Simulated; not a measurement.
**A computed series for AlN: response to strain**

Start from AlN in the zinc blende structure (space group F-43m, No. 216; a = 4.378 Å).

Strains are applied to the cell and any free atomic positions relax.

Calculations: unnamed code, PBEsol, PAW, cutoff 420 eV, no spin-orbit coupling.

Notes on the quantities. energy relative to the base: free energy F.

```csv
isotropic strain (%),energy relative to the base (meV/atom)
-3,57.9
-2.5,39.6
-2,?
-1,6.1
0,0.0
1,5.7
1.5,12.7
2.5,34.3
3,48.8
```

### Question
Fit ΔE = Aε² + Bε³ (ε in %) to the rows shown and predict the withheld row.

### Answer
Least squares on the printed values gives A = 5.92 and B = -0.17 meV/atom (largest residual 0.1 meV/atom); this predicts 25.0 meV/atom, and the run gives 25.0 meV/atom, in agreement.

No phonon test of stability was made. This is not the structure that AlN has at room temperature and ambient pressure.
